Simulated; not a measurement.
Take W in the bcc (W type) structure (space group Im-3m, No. 229; a = 3.184 Å; relaxed with 0.1 eV smearing) as the base. Axes: x, y, z lie along the cube axes.

Method: PBE, no spin-orbit coupling.

A first run, uniaxial strain ε_yy = +1.24 %, gives secant values C11 ≈ 490 GPa and C12 ≈ 190 GPa from its stress. A second run applies uniaxial stress, 2 GPa compression along x.

What does linear elasticity predict for Young's modulus in the second run, and what does the run give?

Linear elasticity: (C11 − C12)(C11 + 2 C12)/(C11 + C12) = 380 GPa. The run gives 400 GPa; any difference comes from nonlinear terms at these strains and numerical noise.

Beyond what the load breaks, stability against distortions was not tested. The final runs are not spin-polarised.
